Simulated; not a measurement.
```yaml
crystal:
  lattice:
    - [3.21667, 0.00000, 0.00000]
    - [-1.60833, 2.78571, 0.00000]
    - [0.00000, 0.00000, 21.00007]
  atoms:
    - { symbol: Ga, position: [0.00000, 0.00000, 0.00005] }
    - { symbol: N, position: [0.00000, 0.00000, 0.09384] }
    - { symbol: Ga, position: [0.66667, 0.33333, 0.12488] }
    - { symbol: N, position: [0.66667, 0.33333, 0.21875] }
    - { symbol: Ga, position: [0.33333, 0.66667, 0.24992] }
    - { symbol: N, position: [0.33333, 0.66667, 0.34380] }
    - { symbol: Ga, position: [0.00000, 0.00000, 0.37495] }
    - { symbol: N, position: [0.00000, 0.00000, 0.46881] }
    - { symbol: Ga, position: [0.66667, 0.33333, 0.50005] }
    - { symbol: N, position: [0.66667, 0.33333, 0.59384] }
    - { symbol: Ga, position: [0.00000, 0.00000, 0.62488] }
    - { symbol: N, position: [0.00000, 0.00000, 0.71875] }
    - { symbol: Ga, position: [0.33333, 0.66667, 0.74992] }
    - { symbol: N, position: [0.33333, 0.66667, 0.84380] }
    - { symbol: Ga, position: [0.66667, 0.33333, 0.87495] }
    - { symbol: N, position: [0.66667, 0.33333, 0.96881] }
```

These are PBE (plane waves to 420 eV, PAW) values and carry that method's errors. Spin–orbit coupling is left out; PBE gaps are too small against experiment. Its k-point mesh 9×9×2, Fermi–Dirac width 0.01 eV.

Problem. Which polytype is this, and how does it compare with the cubic form?

Solution. GaN 8H (hccchccc), stacking ACBACABC, hexagonality 25 %, space group P6_3mc (a stacking that need not occur in nature); -1.4 meV/atom against 3C, layer spacing over a = 0.8161 (ideal 0.8165).
